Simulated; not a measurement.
# SnGe (model structure, started from the beta GaS type, P6₃/mmc, No. 194, 8 atoms in the cell)

Level of theory: PBE (PAW).

Settings: plane-wave cutoff 500 eV, 12×12×4 k mesh (along the axes of the cell as run), Fermi–Dirac smearing 0.05 eV, scalar-relativistic PAW data made under PBE.

Cell (relaxed at this level):

```
CELL_PARAMETERS angstrom
      4.64779     0.00000     0.00000
     -2.32389     4.02510     0.00000
      0.00000     0.00000    13.08230
ATOMIC_POSITIONS crystal
  Sn 0.33333 0.66667 0.13207
  Sn 0.66667 0.33333 0.63207
  Sn 0.66667 0.33333 0.86793
  Sn 0.33333 0.66667 0.36793
  Ge 0.33333 0.66667 0.58824
  Ge 0.66667 0.33333 0.08824
  Ge 0.66667 0.33333 0.41176
  Ge 0.33333 0.66667 0.91176
```

For SnGe (model structure, started from the beta GaS type, P6₃/mmc, No. 194, 8 atoms in the cell), the band gap comes out as zero (no gap).

Note: the relaxation could raise the start's symmetry but not lower it, so the cell can be a saddle point; the layers lie close together here, with Sn–Ge contacts between them only slightly longer than the Sn–Ge bonds within a layer, so this is no van der Waals layered crystal like GaS.

Spin–orbit coupling is not included.

Static lattice: no zero-point or thermal effects.

A model structure was made by putting elements into a prototype or built by hand; it is no filed structure, need not be a known phase, and can be a saddle point held by its symmetry.
